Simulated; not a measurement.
Results of PBE (PAW) for spinel HgCr₂O₄.

Run with plane-wave cutoff 520 eV, 8×8×8 k mesh, Fermi–Dirac smearing 0.01 eV, spin-polarised with parallel moments, scalar-relativistic PAW data made under PBE.

Cell (relaxed at this level):

```
Cr2HgO4
1.0
    0.00000     4.38327     4.38327
    4.38327     0.00000     4.38327
    4.38327     4.38327     0.00000
Cr Hg O
4 2 8
Direct
  0.62500   0.12500   0.62500
  0.12500   0.62500   0.62500
  0.62500   0.62500   0.12500
  0.62500   0.62500   0.62500
  0.00000   0.00000   0.00000
  0.25000   0.25000   0.25000
  0.39656   0.81031   0.39656
  0.43969   0.85344   0.85344
  0.39656   0.39656   0.81031
  0.85344   0.43969   0.85344
  0.39656   0.39656   0.39656
  0.85344   0.85344   0.85344
  0.81031   0.39656   0.39656
  0.85344   0.85344   0.43969
```
Starting moments (μB, in the order of the record's atoms Cr Cr Cr Cr Hg Hg O O O O O O O O): 3.0 3.0 3.0 3.0 0.0 0.0 0.0 0.0 0.0 0.0 0.0 0.0 0.0 0.0.

Estimate the bulk modulus B0 and pressure derivative B′ of the bulk modulus that the calculation returns.


- bulk modulus B0 = 159 GPa
- pressure derivative B′ of the bulk modulus = 4.7

Note: the magnetic order was assumed, not searched for or taken from measurement; functionals without U or exact exchange can leave correlated insulators metallic, so the missing gap need not be real.

Spin–orbit coupling is not included; it can open a gap where bands touch, and shift volumes and moduli.

Computed values are for the static lattice.

The program is a first-principles code.
